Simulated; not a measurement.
AlN (Fm-3m, No. 225; start mp-1330; rocksalt, the high-pressure phase; wurtzite is the stable phase at ambient pressure), treated with HSE06 form with 10 % exact exchange (PAW).

Settings: plane-wave cutoff 460 eV, 10×10×10 k mesh, Fermi–Dirac smearing 0.01 eV, scalar-relativistic PAW data made under PBE.

Cell (relaxed with PBEsol):

```xyz
2
Lattice="0.0000 2.0226 2.0226 2.0226 0.0000 2.0226 2.0226 2.0226 0.0000" Properties=species:S:1:pos:R:3 pbc="T T T"
Al     2.0226     2.0226     2.0226
N      0.0000     0.0000     0.0000
```

Question: Predict the band gap and smallest direct gap on the k points sampled.

Answer: 
band gap: 5.17 eV (on the SCF k mesh) (indirect)
smallest direct gap on the k points sampled: 6.25 eV

Note: cell and atoms aren't relaxed at this level (pressure 1.6 GPa).

Static lattice: no zero-point or thermal effects.

A start named mp-… is a Materials Project structure.

The program is a code for electronic structure.
